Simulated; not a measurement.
Subject: the formation energy of the neutral Ti_i in Si (diamond, Fd-3m). Reaction: Ti (hcp) + 64 Si (diamond) → cell A.

Cell A: a supercell of 64 sites of Si (diamond, Fd-3m) with Ti off the lattice sites (10 Si at 2.47–2.77 Å); spin state with PBE: net moment 2.4 μB a cell (fractional, from partly filled defect levels in this periodic cell; an isolated neutral centre would have a whole number), k-point mesh 2×2×2.
```xyz
65
Lattice="10.9400 0.0000 0.0000 0.0000 10.9400 0.0000 0.0000 0.0000 10.9400" Properties=species:S:1:pos:R:3 pbc="T T T"
Si     1.3629     4.1137     1.3628
Si    -0.0044     0.0097     2.7386
Si     1.3651     1.3671     4.1104
Si    -0.0035     2.7371     0.0084
Si     4.0404     4.1670     4.1680
Si     2.6892    -0.0427    -0.0378
Si     4.0333     1.3118     1.3068
Si     2.6972     2.7410     2.7354
Si     1.3507     4.0902     6.8516
Si     0.0004     0.0022     8.2079
Si     1.3572     1.3839     9.5682
Si    -0.0046     2.7376     5.4667
Si     4.0913     4.1144     9.5742
Si     2.7283     0.0013     5.4725
Si     4.0921     1.3632     6.8372
Si     2.7369     2.7372     8.2074
Si     1.3520     9.5652     1.3854
Si    -0.0059     5.4694     2.7359
Si     1.3552     6.8491     4.0930
Si    -0.0051     8.2090    -0.0002
Si     4.0921     9.5777     4.1084
Si     2.7270     5.4757    -0.0007
Si     4.0917     6.8377     1.3636
Si     2.7371     8.2068     2.7372
Si     1.3651     9.5759     6.8386
Si    -0.0048     5.4768     8.2091
Si     1.3641     6.8423     9.5756
Si    -0.0038     8.2078     5.4747
Si     4.1139     9.5647     9.5650
Si     2.6880     5.5112     5.5164
Si     4.1095     6.8496     6.8488
Si     2.7294     8.2092     8.2073
Si     6.8941     4.1658     1.3083
Si     5.4667    -0.0292     2.7343
Si     6.8969     1.3062     4.1649
Si     5.4628     2.7397    -0.0325
Si     9.5676     4.1119     4.1108
Si     8.2023     0.0002    -0.0021
Si     9.5664     1.3624     1.3620
Si     8.2353     2.7373     2.7366
Si     6.8414     4.1125     6.8390
Si     5.4657     0.0098     8.2079
Si     6.8397     1.3662     9.5757
Si     5.4691     2.7361     5.5063
Si     9.5789     4.0916     9.5662
Si     8.2440    -0.0417     5.5164
Si     9.5796     1.3826     6.8498
Si     8.1974     2.7382     8.2074
Si     6.8395     9.5764     1.3607
Si     5.4675     5.5073     2.7391
Si     6.8412     6.8413     4.1113
Si     5.4661     8.2056     0.0069
Si     9.5795     9.5663     4.0917
Si     8.2420     5.5138    -0.0407
Si     9.5756     6.8504     1.3811
Si     8.1965     8.2099     2.7367
Si     6.8175     9.5659     6.8495
Si     5.4658     5.4694     8.2061
Si     6.8218     6.8501     9.5643
Si     5.4643     8.2078     5.4661
Si     9.5688     9.5777     9.5735
Si     8.2026     5.4748     5.4725
Si     9.5674     6.8385     6.8379
Si     8.2039     8.2087     8.2048
Ti     5.4657     2.7370     2.7373
```

Reference: Ti (hcp, P6₃/mmc), 2 atoms in the cell; spin state with PBE: run without spin, k-point mesh 24×24×14 on the run's own vectors. Conventional cell: a = 2.9399 Å, b = 2.9399 Å, c = 4.6538 Å, α = 90.00°, β = 90.00°, γ = 120.00°.

Reference: Si (diamond, Fd-3m), 64 atoms in the cell, the relaxed perfect crystal repeated, atoms not moved again, k-point mesh 2×2×2 on the run's own vectors.

Computed with an electronic-structure code (plane waves, PAW), the program's default PAW set, cutoff 420 eV, 500 eV for r2SCAN. The structures are at rest with PBE, within the held lattices; other levels are single points on them. For Ti (hcp), HSE06 runs on a coarser k-point mesh, mended by the PBE difference between the two meshes. Some cells are metallic or hold partly filled levels, where a hybrid on a coarse mesh is less sure. Neutral cells; Fermi-Dirac smearing of at most 0.10 eV in the solids, energies taken to zero width. The lattices are those relaxed with PBE, so at other levels the solids can be strained, which adds to the spread. Larger cells are relaxed from a start prepared with the learned potential CHGNet till forces fall under 0.03 eV/Å, which some starts already meet. A dispersion term (D3(BJ), or D4 for r2SCAN) was computed beside these levels and is taken off wherever the name lacks it. Static lattices, no vibrational contributions. No structure search was made; lower ones may exist. Spin states are those reached from the starting moments, not proven ground states. No correction for cell size. Mesh and cell size may move defect energies by 0.1 eV or more.

### Question
Give the value at the level r2SCAN.

### Answer
1.20 eV, for Ti (hcp) + 64 Si (diamond) → cell A.

### Question
What do the other levels give, and how wide is the spread?

### Answer
```csv
Method,value (eV),less r2SCAN
HSE06,1.24,0.04
```

The levels shown span only 0.04 eV, too little to tell them apart.

The program is a first-principles code.
